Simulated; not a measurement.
This input is the reference run, C in the diamond structure (space group Fd-3m, No. 227), computed with PBE (PAW, no spin-orbit coupling):

Input:
```yaml
crystal:
  lattice:
    - [0, 1.7857882696, 1.7857882696]
    - [1.7857882696, 0, 1.7857882696]
    - [1.7857882696, 1.7857882696, 0]
  atoms:
    - { symbol: C, position: [0, 0, 0] }
    - { symbol: C, position: [0.25, 0.25, 0.25] }
basis: { ecutwfc: 420, ecutrho_ratio: 4, xc_grid: 2, fft_grid_basis: typed }
kpoints: { mp_grid: { grid: [16, 16, 16] } }
hamiltonian:
  xc: pbe
  dispersion: none
  pseudopotentials: { kind: paw }
scf: { occupations: { method: fermi_dirac, width: 0.05 }, convergence: { dr2_threshold: 0.0000000002 } }
output: { forces: true, stress: true }
checkpoint: { write: state.ck, write_every: 1000 }
```

**Question.** Write the input for this change: tensile biaxial strain of 1.25 % in the plane normal to [111], as in epitaxy on a mismatched substrate; the out-of-plane cell vector and the atoms relax.

**Answer.** 
Input:
```yaml
crystal:
  lattice:
    - [2.5570545653, 0, 0]
    - [1.2785272826, 2.2144742124, 0]
    - [1.2785272826, -0.7381580708, 2.0491628596]
  atoms:
    - { symbol: C, position: [0, 0, 0] }
    - { symbol: C, position: [0.5, 0.25, 0.75] }
basis: { ecutwfc: 420, ecutrho_ratio: 4, xc_grid: 2, fft_grid_basis: typed }
kpoints: { mp_grid: { grid: [16, 16, 16] } }
hamiltonian:
  xc: pbe
  dispersion: none
  pseudopotentials: { kind: paw }
scf: { occupations: { method: fermi_dirac, width: 0.05 } }
relax: { f_tol: 0.005, max_steps: 50, cell: { stress_tol: 0.01, fix: [a, b, gamma] } }
output: { forces: true, stress: true }
checkpoint: { write: state.ck, write_every: 1000 }
```
This is the input that was run; other choices of cell and start would serve too.

Stability against distortions was not tested.
